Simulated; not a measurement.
## BP: response to strain

The reference is BP in the zinc blende structure (space group F-43m, No. 216; a = 4.548 Å). Axes: x, y, z lie along the cube axes.

Strains are applied to the cell and any free atomic positions relax; under biaxial strain the out-of-plane vector relaxes too.

All numbers come from PBE, no spin-orbit coupling, earlier PAW set.

Notes on the quantities. pressure: mean of the normal stresses, compression positive.

```tsv
variant	out-of-plane strain	pressure	band gap
base	–	0.0 kbar	1.25 eV
biaxial strain −1.02 %, plane normal [001], relaxed out of plane	+0.44 %	26.9 kbar	1.12 eV
biaxial strain −0.43 %, plane normal [001], relaxed out of plane	+0.19 %	11.1 kbar	1.19 eV
biaxial strain +2.36 %, plane normal [001], relaxed out of plane	-1.02 %	-55.1 kbar	0.81 eV
biaxial strain +2.18 %, plane normal [110], relaxed out of plane	-0.46 %	-57.4 kbar	1.11 eV
biaxial strain −1.76 %, plane normal [111], relaxed out of plane	+0.35 %	55.5 kbar	1.11 eV
biaxial strain +1.02 %, plane normal [111], relaxed out of plane	-0.19 %	-28.6 kbar	1.21 eV
biaxial strain +4.10 %, plane normal [111], relaxed out of plane	-0.70 %	-100.5 kbar	1.10 eV
uniaxial strain ε_xx = +5.50 %	–	(withheld)	(withheld)
uniaxial strain ε_zz = +1.29 %	–	-20.3 kbar	1.17 eV
```

Q: Fill in the withheld entries from the trend.

A: 
- uniaxial strain ε_xx = +5.50 %, pressure: -78.4 kbar
- uniaxial strain ε_xx = +5.50 %, band gap: 0.93 eV

A biaxial case was relaxed in a doubled cell and then solved in the primitive one. Stability against distortions was not tested.
